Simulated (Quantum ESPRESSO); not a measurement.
## Several settings converged on InN (R3m, 2 atoms in the cell)

```
CELL_PARAMETERS angstrom
      0.00000     2.47755     2.47755
      2.47755     0.00000     2.47755
      2.47755     2.47755     0.00000
ATOMIC_POSITIONS crystal
  In 0.00583 0.00583 0.00583
  N  0.25000 0.25000 0.25000
```

Base method: LDA (PZ), GBRV 1.5 ultrasoft (LDA) pseudopotentials (plane waves; Quantum ESPRESSO 7.5).

Base settings: ecutwfc = 40 Ry; ecutrho = 200 Ry; occupations = smearing; smearing = fermi-dirac; degauss = 0.00147 Ry; potentials = {In: in_lda_v1.4.uspp.F.UPF, N: n_lda_v1.2.uspp.F.UPF}; K_POINTS = automatic 9 9 9 0 0 0; conv_thr = 1e-10 Ry; mixing_beta = 0.5.

The count of work is k-points × plane waves × bands × iterations; it is no time. 

**The k-point mesh**

The second cell is the first with its lattice scaled by 0.98.

Only quantities that move along the ladder and can be compared are tabulated.

```tsv
K_POINTS	free energy less the last step's (meV/atom)	energy of the compressed cell less the first (meV/atom)	pressure (GPa)	largest difference of a force vector from the last step's (eV/Å)	count of work / last
automatic 2 2 2 0 0 0	658.41	37.65	1.43	0.003	0.0061
automatic 3 3 3 0 0 0	126.71	22.75	-1.49	0.014	0.0076
automatic 8 8 8 0 0 0	0.46	17.31	-2.54	0.001	0.083
automatic 9 9 9 0 0 0	0.29	17.34	-2.54	0.001	0.11
automatic 11 11 11 0 0 0	0.12	17.31	-2.55	0.000	0.19
automatic 20 20 20 0 0 0	0.00	17.29	-2.56	0.000	1.0
```

Coarsest K_POINTS that holds the forces within 0.005 eV/Å of the last step, with all finer ones: automatic 8 8 8 0 0 0, at 0.083 of the last step's count of work; the step before is off by 0.014 eV/Å.

Coarsest K_POINTS that holds the pressure within 0.2 GPa of the last step, with all finer ones: automatic 8 8 8 0 0 0, at 0.083 of the last step's count of work; the step before is off by 1.1 GPa.

Coarsest K_POINTS that holds the energy of the compressed cell less the first within 0.5 meV/atom of the last step, with all finer ones: automatic 8 8 8 0 0 0, at 0.083 of the last step's count of work; the step before is off by 5.5 meV/atom.

**The k-point mesh at a smearing width of 0.05 eV**

In this ladder: degauss = 0.0036749 Ry.

The second cell is the first with its lattice scaled by 0.98.

Only quantities that move along the ladder and can be compared are tabulated.

| K_POINTS | free energy less the last step's (meV/atom) | energy of the compressed cell less the first (meV/atom) | pressure (GPa) | count of work / last |
|---|---|---|---|---|
| automatic 4 4 4 0 0 0 | 28.85 | 19.01 | -2.28 | 0.022 |
| automatic 6 6 6 0 0 0 | 2.78 | 17.61 | -2.50 | 0.055 |
| automatic 9 9 9 0 0 0 | 0.19 | 17.35 | -2.54 | 0.15 |
| automatic 13 13 13 0 0 0 | -0.04 | 17.37 | -2.55 | 0.40 |
| automatic 18 18 18 0 0 0 | 0.00 | 17.29 | -2.56 | 1.0 |

Coarsest K_POINTS that holds the pressure within 0.2 GPa of the last step, with all finer ones: automatic 6 6 6 0 0 0, at 0.055 of the last step's count of work; the step before is off by 0.28 GPa.

Coarsest K_POINTS that holds the free energy within 0.5 meV/atom of the last step, with all finer ones: automatic 9 9 9 0 0 0, at 0.15 of the last step's count of work; the step before is off by 2.8 meV/atom.

Coarsest K_POINTS that holds the energy of the compressed cell less the first within 1 meV/atom of the last step, with all finer ones: automatic 6 6 6 0 0 0, at 0.055 of the last step's count of work; the step before is off by 1.7 meV/atom.

The energy difference between the two cells stays within 1 meV/atom of the last step's from automatic 6 6 6 0 0 0 on, the total only from automatic 9 9 9 0 0 0 on: much of the error is common to both cells and cancels.

**The SCF threshold**

The mesh stays at the base's, so the ladder's end is converged at best in this setting alone.

Only quantities that move along the ladder and can be compared are tabulated.

```tsv
conv_thr	free energy less the last step's (meV/atom)	pressure (GPa)	largest difference of a force vector from the last step's (eV/Å)	count of work / last
0.0073 Ry	1.47	1.10	0.017	0.33
7.3e-05 Ry	0.24	-8.95	0.002	0.42
7.3e-07 Ry	0.00	-2.73	0.001	0.58
7.3e-09 Ry	0.00	-2.51	0.000	0.67
1e-10 Ry	0.00	-2.54	0.000	0.83
7.3e-12 Ry	0.00	-2.54	0.000	0.92
7.3e-14 Ry	0.00	-2.54	0.000	1.0
```

Coarsest conv_thr that holds the pressure within 1 GPa of the last step, with all finer ones: 7.3e-07 Ry; the step before is off by 6.4 GPa.

Coarsest conv_thr that holds the forces within 0.005 eV/Å of the last step, with all finer ones: 7.3e-05 Ry, at 0.42 of the last step's count of work; the step before is off by 0.017 eV/Å.

Coarsest conv_thr that holds the free energy within 0.5 meV/atom of the last step, with all finer ones: 7.3e-05 Ry, at 0.42 of the last step's count of work; the step before is off by 1.5 meV/atom.

On the base run: the starting cell has typed, rounded lattice constants, without a prior relaxation at this level. Its lattice was rescaled by up to half a per cent. One atom was moved a little off its site on purpose. The run gives no clean gap (levels at the Fermi energy touch, overlap or are partly filled at this smearing), which alone does not show that the compound is a metal.
